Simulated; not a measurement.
A periodic cell of SiC (wurtzite, 2H) whose third vector is tilted, so that it holds one planar fault; atoms relaxed along the normal.

```
CELL_PARAMETERS angstrom
      3.09187     0.00000     0.00000
      0.00000     5.07419     0.00000
      0.25766     0.00000    16.06585
ATOMIC_POSITIONS crystal
  Si 0.48828 0.00102 0.14062
  C  0.49738 0.12517 0.03144
  Si 0.49743 0.50102 0.03083
  C  0.48827 0.62517 0.14072
  Si 0.91924 0.00102 0.96917
  C  0.98367 0.12517 0.19601
  Si 0.98367 0.50102 0.19593
  C  0.91929 0.62517 0.96856
  Si 0.46063 0.00102 0.47244
  C  0.46985 0.12517 0.36178
  Si 0.46986 0.50102 0.36173
  C  0.46063 0.62517 0.47240
  Si 0.97445 0.00102 0.30660
  C  0.95603 0.12517 0.52760
  Si 0.95604 0.50102 0.52756
  C  0.97446 0.62517 0.30653
  Si 0.43299 0.00102 0.80407
  C  0.44221 0.12517 0.69347
  Si 0.44222 0.50102 0.69340
  C  0.43300 0.62517 0.80399
  Si 0.94681 0.00102 0.63827
  C  0.92839 0.12517 0.85928
  Si 0.92839 0.50102 0.85938
  C  0.94682 0.62517 0.63822
```

k-points: Γ-centred 8×5×2 mesh; occupations: Fermi-Dirac, 0.050 eV; spin polarisation not allowed. Scalar-relativistic, no spin-orbit coupling.

By how much is the crystal slipped, and what fault energy does the program with PBE give against the unslipped cell?

On the prismatic {10-10} plane the upper crystal moved by 1/12 of 1/3<11-20>, a shift of (0.26, 0.00) Å; the fault energy is 923 mJ/m² at the held height of the stack.
